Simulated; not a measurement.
## (Hf,Ce)O2: CeHfO$_{4}$

A 24-atom cell of (Hf,Ce)O2 started in the monoclinic (baddeleyite) structure, site fractions Hf 0.500, Ce 0.500, short-range order 0.00 among the nearest mixed sites of the first mixed sublattice (0 is random, a negative value favours unlike neighbours), space group P1 at the end, its cell sheared by up to 8° against the end member's.

The numbers are results of PBE (plane waves to 420 eV, PAW), not measurements. Scalar-relativistic, without spin–orbit coupling; the runs are not spin-polarised; PBE gaps are too small against experiment; cerium has no Hubbard term. Its k-point mesh 2×4×4, Fermi–Dirac width 0.01 eV.

- volume per atom: 12.79 Å³
- Ce–O bonds (within 1.22 times the sum of covalent radii): 2.369 Å on average, from 2.148 to 2.663 (32)
- Hf–O bonds (within 1.22 times the sum of covalent radii): 2.171 Å on average, from 2.011 to 2.517 (27)
- check of the structure type: not passed: over a tenth of the atoms count other neighbours than the ideal type within 1.2 times their shortest bond (scaled by covalent radii), so no mixing enthalpy is given
- PBE gap over the mesh and listed points off it: 1.71 eV

```
CELL_PARAMETERS angstrom
     10.61320    -0.17992    -0.94968
     -0.07338     5.29674     0.13164
      0.30131     0.13672     5.43984
ATOMIC_POSITIONS crystal
  Hf 0.13680 0.45427 0.71415
  Ce 0.63380 0.51138 0.76850
  Ce 0.37646 0.47839 0.23757
  Hf 0.86974 0.51696 0.32410
  Ce 0.37620 0.97729 0.73108
  Hf 0.88522 0.98090 0.74771
  Ce 0.11591 0.97940 0.22255
  Hf 0.61756 0.99737 0.22935
  O  0.01222 0.22318 0.91667
  O  0.50197 0.23383 0.97782
  O  0.49767 0.74647 0.01487
  O  0.96003 0.74640 0.06226
  O  0.50768 0.74275 0.49497
  O  0.00280 0.72854 0.57568
  O  0.00237 0.25241 0.43407
  O  0.51361 0.22943 0.47118
  O  0.23025 0.71128 0.95196
  O  0.72778 0.86274 0.93992
  O  0.25353 0.22443 0.98387
  O  0.73074 0.32719 0.14625
  O  0.24696 0.23126 0.49938
  O  0.78967 0.31452 0.63884
  O  0.24878 0.71900 0.46397
  O  0.76227 0.81061 0.45325
```
